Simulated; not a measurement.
**Zn2SnO4: pressure series**

Take Zn2SnO4 in the spinel structure (space group Fd-3m, No. 227; a hypothetical normal spinel with all Sn on tetrahedral sites; real Zn2SnO4 is an inverse spinel, with Sn on octahedral sites and Zn on both kinds) as the base.

Zn2SnO4 is taken in the cubic space group Fd-3m, origin choice 1 (No. 227), the spinel structure, Pearson symbol cF56. Cell: a = 8.637 Å, b = 8.637 Å, c = 8.637 Å, α = 90.00°, β = 90.00°, γ = 90.00°. Zn on 16c is surrounded by 6 O at 2.096 Å (octahedral). Sn on 8b sees 4 O at 1.982 Å (tetrahedral). O on 32e is coordinated by 1 Sn at 1.982 Å and 3 Zn at 2.096 Å. (Neighbours: up to the widest gap in distance over summed covalent radii, below 1.35, at either atom; cation-cation and far metal-metal contacts left out.)
(The calculation used a cell of 14 atoms; values per cell refer to that cell.)

Cell and atoms are relaxed at each pressure.

The values are results of PBEsol, no SOC, not measurements.

```json
[
 {"variant": "base", "electron mass": "0.17 mₑ (at Γ)", "band gap": "0.44 eV", "shortest interatomic distance": "1.982 Å"},
 {"variant": "pressure −2 GPa", "electron mass": "0.17 mₑ (at Γ)", "band gap": "0.41 eV", "shortest interatomic distance": "1.988 Å"},
 {"variant": "pressure −1 GPa", "electron mass": "0.17 mₑ (at Γ)", "band gap": "0.43 eV", "shortest interatomic distance": "1.985 Å"},
 {"variant": "pressure 0.3 GPa", "electron mass": "0.17 mₑ (at Γ)", "band gap": "0.45 eV", "shortest interatomic distance": "1.981 Å"},
 {"variant": "pressure 0.7 GPa", "electron mass": "0.18 mₑ (at Γ)", "band gap": "0.46 eV", "shortest interatomic distance": "1.980 Å"},
 {"variant": "pressure 1.5 GPa", "electron mass": "0.18 mₑ (at Γ)", "band gap": "[?]", "shortest interatomic distance": "1.978 Å"},
 {"variant": "pressure 3 GPa", "electron mass": "0.18 mₑ (at Γ)", "band gap": "0.49 eV", "shortest interatomic distance": "1.973 Å"},
 {"variant": "pressure 5 GPa", "electron mass": "0.19 mₑ (at Γ)", "band gap": "0.52 eV", "shortest interatomic distance": "1.968 Å"},
 {"variant": "pressure 7.5 GPa", "electron mass": "0.20 mₑ (at Γ)", "band gap": "0.55 eV", "shortest interatomic distance": "1.961 Å"},
 {"variant": "pressure 10 GPa", "electron mass": "0.20 mₑ (at Γ)", "band gap": "[?]", "shortest interatomic distance": "1.955 Å"}
]
```

Problem. What belongs in the blanks?

Solution. 
- pressure 1.5 GPa, band gap: 0.47 eV
- pressure 10 GPa, band gap: 0.59 eV

Load acts through the strain it causes; cell and atoms are relaxed under it. Effective masses come from finite differences of ±0.01 Å⁻¹. Whether these cells are dynamically stable was not tested. Competing high-pressure phases were not computed.
